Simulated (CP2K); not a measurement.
CP2K run on In3Ru (P4_2/mnm, 16 atoms in the cell): self-consistent single point.

Computed with PBEsol, GPW, DZVP-MOLOPT-SR-GTH basis, GTH-PBE potentials (GTH_POTENTIALS) (CP2K).

```yaml
crystal:
  lattice:
    - [6.95763, 0.00000, 0.00000]
    - [0.00000, 6.95763, 0.00000]
    - [0.00000, 0.00000, 7.23974]
  atoms:
    - { symbol: In, position: [0.15528, 0.15528, 0.26350] }
    - { symbol: In, position: [0.84472, 0.84472, 0.73650] }
    - { symbol: In, position: [0.34472, 0.65528, 0.76350] }
    - { symbol: In, position: [0.65528, 0.34472, 0.23650] }
    - { symbol: In, position: [0.84472, 0.84472, 0.26350] }
    - { symbol: In, position: [0.15528, 0.15528, 0.73650] }
    - { symbol: In, position: [0.65528, 0.34472, 0.76350] }
    - { symbol: In, position: [0.34472, 0.65528, 0.23650] }
    - { symbol: In, position: [0.50000, 0.00000, 0.00000] }
    - { symbol: In, position: [0.50000, 0.00000, 0.50000] }
    - { symbol: In, position: [0.00000, 0.50000, 0.50000] }
    - { symbol: In, position: [0.00000, 0.50000, 0.00000] }
    - { symbol: Ru, position: [0.65590, 0.65590, 0.00000] }
    - { symbol: Ru, position: [0.34410, 0.34410, 0.00000] }
    - { symbol: Ru, position: [0.84410, 0.15590, 0.50000] }
    - { symbol: Ru, position: [0.15590, 0.84410, 0.50000] }
```

Reference input (self-consistent single point, DFT PBEsol, GPW, DZVP-MOLOPT-SR-GTH basis, GTH-PBE potentials (GTH_POTENTIALS)): CUTOFF = 500 Ry; REL_CUTOFF = 40 Ry; SMEAR/METHOD = FERMI_DIRAC; ELECTRONIC_TEMPERATURE = 580.23 K; KPOINTS/SCHEME = MONKHORST-PACK 3 3 3; XC_FUNCTIONAL = PBE:PBESOL; In/BASIS_SET = DZVP-MOLOPT-SR-GTH; In/POTENTIAL = GTH-PBE-q13; Ru/BASIS_SET = DZVP-MOLOPT-SR-GTH; Ru/POTENTIAL = GTH-PBE-q16; METHOD = GPW; EPS_DEFAULT = 1e-10. This run's input differs from it in these lines:

```diff
@@ -40,3 +40,4 @@
     &KPOINTS
-      SCHEME MONKHORST-PACK 3 3 3
+      SCHEME MONKHORST-PACK 3 3 2
+      GAMMA_CENTERED T
     &END KPOINTS
```

Output (repeated stretches shortened):

```
 SCF WAVEFUNCTION OPTIMIZATION

  Step     Update method      Time    Convergence         Total energy    Change
     1 NoMix/Diag. 0.20E+00      -     2.49463975     -1055.4002303921 -1.06E+03
     2 Broy./Diag. 0.20E+00      -     0.03039485     -1059.1920483877 -3.79E+00
     3 Broy./Diag. 0.20E+00      -     0.15000603     -1054.2426858314  4.95E+00
     4 Broy./Diag. 0.20E+00      -     0.00686159     -1052.3113305785  1.93E+00
     5 Broy./Diag. 0.20E+00      -     0.00374027     -1052.5939664852 -2.83E-01
     6 Broy./Diag. 0.20E+00      -     0.00285917     -1052.9991056344 -4.05E-01
   [... 9 lines left out ...]
    16 Broy./Diag. 0.20E+00      -     0.00000081     -1053.1853784719  1.62E-05
    17 Broy./Diag. 0.20E+00      -     0.00000013     -1053.1853721737  6.30E-06
    18 Broy./Diag. 0.20E+00      -     0.00000012     -1053.1853712121  9.62E-07
    19 Broy./Diag. 0.20E+00      -     0.00000007     -1053.1853737240 -2.51E-06
  *** SCF run converged in    19 steps ***

  Overlap energy of the core charge distribution:               0.00000000018531
  Self energy of the core charge distribution:              -1751.19099433967494
  Core Hamiltonian energy:                                    494.06717226658401
  Hartree energy:                                             332.45349511455044
  Exchange-correlation energy:                               -128.51490769147901
  Electronic entropic energy:                                  -0.00013907410480
  Fermi energy:                                                 0.32216002927511

  Total energy:                                             -1053.18537372404489
  Total energy (extrapolated to T->0):                      -1053.18530418699243

                     Mulliken Population Analysis

   [... lines left out ...]

 STRESS| Analytical stress tensor [bar]
 STRESS|                        x                   y                   z
 STRESS|      x        2.12890726120E+04  -3.05734965727E-02   9.67604411545E-03
 STRESS|      y       -3.05734965727E-02   2.12891226933E+04   8.31001584301E-03
 STRESS|      z        9.67604411545E-03   8.31001584301E-03   1.92593311323E+04
 STRESS| 1/3 Trace                                             2.06125088125E+04
```

The run converged in 19 iterations. Against the reference run the free energy rises by 2.6 meV/atom, the pressure moves little (2.02 to 2.06 GPa), the largest force goes from 0.232 to 0.218 eV/Å and the gap on the mesh goes from 0.504 to 0.425 eV.

The starting cell comes from a database of computed structures (which also holds hypothetical and non-ambient phases and stackings), without a prior relaxation at this level. Its lattice was rescaled by a random factor within 2.5 % of one. Values carry the incompleteness of an atom-centred basis. The potentials were made for another functional than the one used.

Cost on one core of a shared machine: roughly 5 min.
